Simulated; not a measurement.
Consider CrN (space group Pmmn, No. 59; a = 2.9653 Å, b = 4.0135 Å, c = 2.8113 Å; antiferromagnetic (moments cancel)).

Computed with plane-wave PAW DFT at the PBEsol level (unnamed code 420 eV), no spin-orbit coupling.

One change was made to it. Results:

```
quantity                base    after
-------------------  -------  -------
volume per atom      8.36 Å³  8.28 Å³
largest site moment  1.87 μB  1.84 μB
band gap                zero     zero
```

**Question.** Which change produced these results?
A) pressure 3 GPa
B) pressure 7.5 GPa
C) pressure 10 GPa

**Answer.** A, pressure 3 GPa. For comparison, the volume per atom in the other runs: pressure 7.5 GPa gives 8.15 Å³; pressure 10 GPa gives 8.09 Å³.

Other magnetic orders, which the real material may have, were not ruled out. Load acts through the strain it causes; cell and atoms are relaxed under it. No phonon test of stability was made. No other phases were tried under pressure. Seeded moments were not kept for the base.
